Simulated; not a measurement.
## A computed series for Al2Pt: response to strain

Start from Al₂Pt (space group Fm-3m, No. 225; a = 5.9465 Å; relaxed with 0.1 eV smearing). Axes: x, y, z lie along the cube axes.

Strains are applied to the cell and any free atomic positions relax.

The values are results of PBE (plane waves to 420 eV, PAW, scalar-relativistic without spin-orbit coupling), not measurements.

Notes on the quantities. energy relative to the base: free energy F.

| change | largest internal atomic displacement | energy relative to the base | shortest interatomic distance |
|---|---|---|---|
| base | – | 0 meV/atom | 2.575 Å |
| tensor shear ε_xy = +0.29 % | – | +0.1 meV/atom | 2.573 Å |
| tensor shear ε_xy = +1.43 % | 0.026 Å | +2.1 meV/atom | 2.565 Å |
| tensor shear ε_xy = +1.71 % | 0.031 Å | +2.9 meV/atom | 2.564 Å |
| tensor shear ε_xy = +1.14 % | 0.020 Å | +1.3 meV/atom | 2.567 Å |
| tensor shear ε_xy = +0.86 % | [?] | [?] | [?] |
| tensor shear ε_xy = +0.57 % | 0.010 Å | +0.3 meV/atom | 2.571 Å |
| tensor shear ε_xy = +2.00 % | 0.036 Å | +4.0 meV/atom | 2.562 Å |

Some entries are withheld; estimate them.


- tensor shear ε_xy = +0.86 %, largest internal atomic displacement: 0.015 Å
- tensor shear ε_xy = +0.86 %, energy relative to the base: +0.7 meV/atom
- tensor shear ε_xy = +0.86 %, shortest interatomic distance: 2.569 Å

Stability against distortions was not tested. The final runs are not spin-polarised.

The program is a code for electronic structure.
